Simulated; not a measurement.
CdS: response to strain

The parent structure is CdS in the zinc blende structure (space group F-43m, No. 216; a = 5.927 Å). Axes: x, y, z lie along the cube axes.

Strains are applied to the cell and any free atomic positions relax; under biaxial strain the out-of-plane vector relaxes too.

All numbers come from an electronic-structure code, PBE, PAW, cutoff 420 eV, no SOC.

Notes on the quantities. energy relative to the base: free energy F.

```csv
"biaxial strain, plane normal [001], relaxed out of plane (%)",energy relative to the base (meV/atom)
0,0.0
0.5,0.2
1,0.8
1.5,1.7
2,?
2.5,4.6
3,6.5
```

### Question
Fit ΔE = Aε² + Bε³ (ε in %) to the rows shown and predict the withheld row.

### Answer
Least squares on the printed values gives A = 0.803 and B = -0.027 meV/atom (largest residual 0.0 meV/atom); this predicts 3.0 meV/atom, and the run gives 3.0 meV/atom, in agreement.

Stability against distortions was not tested.
